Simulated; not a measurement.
Base system: BaTiO$_{3}$ in the cubic perovskite structure (space group Pm-3m, No. 221; a = 3.9940 Å). Axes: x, y, z lie along the cube axes.

Method: Kohn–Sham DFT with the r2SCAN functional, run with PAW and 500 eV plane waves, no SOC.

Before the change:

| Property | Result |
|---|---|
| Pressure | 0.00 GPa |
| Shortest interatomic distance | 1.997 Å |

It is then changed as follows: biaxial strain −4.07 %, plane normal [110], relaxed out of plane (Cartesian); in-plane vectors clamped, the third vector and the atoms free.

Question: Predict the new valence-band top at Γ.

Answer: The valence-band top at Γ (three highest levels, from the VBM) is 0.00, -0.22, -0.43 eV.

Question: Predict the new pressure.

Answer: The pressure (mean of the normal stresses, compression positive) goes from zero to 12.60 GPa.

Question: Estimate the effect on the shortest interatomic distance.

Answer: The shortest interatomic distance decreases by 0.081 Å, from 1.997 Å to 1.916 Å.

Question: Predict the new ratio −ε⊥/ε∥.

Answer: The ratio −ε⊥/ε∥ amounts to 0.61.

The levels and masses belong to the bands next to the band gap. Whether these cells are dynamically stable was not tested. The final runs are not spin-polarised. Many cubic perovskites are stable only at high temperature; tilts and polar distortions were not tested. This is not the structure that BaTiO3 has at room temperature and ambient pressure.
